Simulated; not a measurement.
Bond-angle distributions (per cent of the angles at each element, bins of 10°) of a relaxed model of amorphous Al$_{45}$O$_{72}$H$_{9}$ at 3.05 g/cm³. The numbers are results of PBE, scalar-relativistic without spin-orbit coupling (plane waves to 420 eV, PAW), not measurements.

Preparation: random packing, a CHGNet melt and quench, and a DFT relaxation. O atoms were pushed apart under 1.9 Å during the dynamics, to hinder bonds among them. The hot cell started wider than the set density and was brought back towards it in steps. It is the lowest in DFT energy of 2 quenches. It is a model cell: composition and starting density were chosen by hand, and all elements were melted together. No dispersion term was used. A short ab initio anneal came between quench and relaxation. Its density started from a set value of 3.16 and ended at 3.05 g/cm³. Cooling (nominally 370 K/ps over its main leg) ran many orders faster than in experiment, which tends to leave more defects and strain. Values belong to this one cell and scatter from quench to quench. The volume was free in the relaxation, at fixed shape. Stress components on the final sampling reach 1.7 GPa.

Cut-offs for bonds: Al-Al 2.66 Å, Al-O 2.24 Å, Al-H 1.82 Å, O-O 1.58 Å, O-H 1.24 Å, H-H 0.90 Å. Two cations that share two anions don't count as bonded, nor two that share one unless they lie closer than Al-Al 2.59 Å.

```
angle (°)  at Al  at O
---------  -----  ----
50-60          0     0
60-70          0     0
70-80          5     0
80-90         21     5
90-100        23    16
100-110       18    14
110-120       11    23
120-130        7    22
130-140        4    16
140-150        3     3
150-160        3     0
160-170        3     0
170-180        3     0
```

They go with these counts of neighbours within the cut-offs, cation contacts included: Al mean 4.7, most often 5; O mean 3.1, most often 3.
